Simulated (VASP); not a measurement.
**PbTe: energy against the displacement of an atom**

PbTe (rock salt, Fm-3m, 32.510 Å³/atom and stress up to 0.03 GPa in the relaxed cell, cube axes along x, y and z) under a displacement u of the Pb atom at (0.000, 0.000, 0.000) Å, one of 2 in the cell, and of all its periodic images, along (0, 0, 1). LDA in VASP (plane waves, PAW), 480 eV, 8×8×8 Γ-centred mesh, Gaussian smearing 0.05 eV; the cell and the other atoms are held.

Here q stands for square of the displacement and y for E less E0.

```csv
square of the displacement (Å²),E less E0 (meV/cell)
0.0000,0.0
0.0004,0.1
0.0016,0.5
0.0049,1.5
0.0324,?
```

Fit y of the 4 rows that show it with a straight line. Means: q 0.0017250, y 0.53. About the means, the sum of products is 0.0045675 and the sum of squares of q is 1.4827e-5; the slope is their ratio. Least squares gives y = -0.01 + 308·q. Residuals (row less fit): 0.01, -0.01, 0.02, 0.00; standard error 0.02 (degrees of freedom: 2). By symmetry the energy is the same for u and −u. Twice the slope, 0.616 eV/Å², is an effective force constant of this zone-centre displacement for u up to 0.07 Å. It lies above the harmonic value, since the well already stiffens over this range.

**Question.** Predict the withheld y at q = 0.0324 from the fit, and compare with the calculation.

**Answer.** y = -0.01 + 308 × 0.0324 = 9.97 meV/cell. The calculation gives 13.9 meV/cell, 3.93 meV/cell above the prediction (28.3 % of the range of y in the table). The row lies outside the fitted rows, so this is an extrapolation. The scatter of the fitted rows lies at the last printed digit.

A polynomial of degree 2 through the 6 other runs of the series gives 14.0 there, so most of the miss is curvature that the fit leaves out. Spin-orbit coupling is left out, which can shift these values for the heavy elements here. Rows are the converged runs of the series near zero and its far end, less any whose ions stayed unrelaxed beside relaxed ones; series whose fitted rows scatter by over a few per cent of the range, as at a crossing or softening among them, aren't shown in this form. Most that stay on the fit to the last digits aren't either.
